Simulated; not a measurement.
```
CELL_PARAMETERS angstrom
      3.27638     0.00000     0.00000
     -1.63819     2.72928     0.00000
      0.00000     0.00000     5.15992
ATOMIC_POSITIONS crystal
  Ga 0.33239 0.66477 0.99800
  Ga 0.66761 0.33523 0.49800
  N  0.32934 0.65869 0.37700
  N  0.67066 0.34131 0.87700
```

All values below come from PBE with spin-orbit coupling, rigid bands (plane waves, PAW). Condition of this run: uniaxial stress along a of -8 GPa (compression positive) (the target of the relaxation). Cell: cell and atoms relaxed with PBEsol, then loaded as said.

### Question
Predict the hole conductivity mass (n e² τ/σ) at 300 K, by direction if it differs.

### Answer
1.89 (x), 0.57 (y), 1.66 (z) mₑ.

### Question
What conductivity effective mass do dilute electrons have at 300 K?

### Answer
0.179 (x), 0.181 (y), 0.167 (z) mₑ.

### Question
And the band gap?

### Answer
1.77 eV at this level; semilocal functionals usually fall short of the measured gap.

Rigid bands, one relaxation time for all states, no polarons. Geometry: cell and atoms relaxed with PBEsol.
